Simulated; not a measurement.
Consider a (110) superlattice of 7 layers of GaAs and 7 of HgS (both in the zinc blende type), in-plane lattice that of Ge; the cell holds Ga7As7Hg7S7 (HgS held in this type, which need not be the stable form); the substrate's cell, relaxed on its own mesh, departs from cubic by 0.3 %.

All values below come from PBE (plane waves to 420 eV, PAW). No spin–orbit coupling; with elements this heavy it can move edges by tenths of an eV. Its k-point mesh 8×6×1, Fermi–Dirac width 0.01 eV.

### Question
Predict its period and gap.

### Answer
- period: 29.56 Å
- in-plane lattice vector: 4.078 Å
- strain of bulk GaAs held on this lattice, in plane and along the normal: +0.37 and +0.09 %, then -0.12 %
- strain of bulk HgS held on this lattice, in plane and along the normal: -3.76 and -4.02 %, then +3.86 %
- PBE gap of the superlattice over the mesh and listed points off it: under 0.05 eV
